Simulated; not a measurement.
A geometry from early in the relaxation of the (111)A surface of zinc-blende ZnS, Zn-terminated, H on every top atom (bottom of the slab: 2 H on 4 bottom sites).

Host crystal: zinc-blende ZnS, with a band gap (PBE, scalar-relativistic without spin-orbit coupling).

```xyz
38
Lattice="7.6984 0.0000 0.0000 -3.8492 6.6670 0.0000 0.0000 0.0000 29.5000" Properties=species:S:1:pos:R:3 pbc="T T T"
S     -0.0147     0.0085     9.7095
S      3.8723    -0.0133     9.4286
S     -1.9015     3.3201     9.4286
S      1.9099     3.3420     9.7095
Zn     2.0374     1.0461    10.3589
Zn     5.6705     1.1708    10.3285
Zn    -0.1033     4.5043    10.3285
Zn     3.9620     4.3796    10.3589
S      1.9246     1.1112    12.7007
S      5.7738     1.1112    12.7007
S      0.0000     4.4447    12.7007
S      3.8492     4.4447    12.7007
Zn     0.0000     2.2223    13.4864
Zn     3.8492     2.2223    13.4864
Zn    -1.9246     5.5558    13.4864
Zn     1.9246     5.5558    13.4864
S      0.0010     2.2218    15.8425
S      3.8475     2.2233    15.8363
S     -1.9263     5.5568    15.8363
S      1.9256     5.5553    15.8425
Zn    -0.0013     0.0007    16.6315
Zn     3.8498    -0.0003    16.6281
Zn    -1.9240     3.3332    16.6281
Zn     1.9233     3.3342    16.6315
S     -0.0005     0.0003    18.9740
S      3.8488     0.0002    18.9697
S     -1.9250     3.3337    18.9697
S      1.9241     3.3338    18.9740
Zn     1.9247     1.1111    19.7798
Zn     5.7728     1.1117    19.7796
Zn    -0.0010     4.4452    19.7796
Zn     3.8493     4.4446    19.7798
H     -0.0001     0.0001     8.3328
H      1.9245     3.3336     8.3328
H      1.9251     1.1109    21.3536
H      5.7722     1.1121    21.3534
H     -0.0016     4.4456    21.3534
H      3.8497     4.4444    21.3536
```

Set-up: 38 atoms, 13.2 Å thick at the start with caps and adatoms (thin: gaps and levels are the slab's own); mesh 3x3x1; 0.025 eV smearing; dipole correction on; one frame; symmetry of the start imposed; no spin (no spin-polarised run to compare, though such a face may carry moments), no spin-orbit, no U.

Q: Which of the free atoms feel forces over three tenths of the largest in PBE, and what are they? Held atoms (counted from 1): 9, 10, 11, 12, 13, 14, 15, 16.

A: 

```tsv
atom	Fx (eV/Å)	Fy	Fz
Zn5	0.50	-0.29	-0.08
Zn8	0.50	-0.29	-0.08
H33	0.02	-0.01	0.56
H34	0.02	-0.01	0.56
S1	0.04	-0.03	-0.55
S4	0.04	-0.03	-0.55
Zn6	-0.46	0.26	-0.06
Zn7	-0.46	0.26	-0.06
Zn29	0.00	0.00	0.18
Zn30	0.00	0.00	0.18
Zn31	0.00	0.00	0.18
Zn32	0.00	0.00	0.18
```
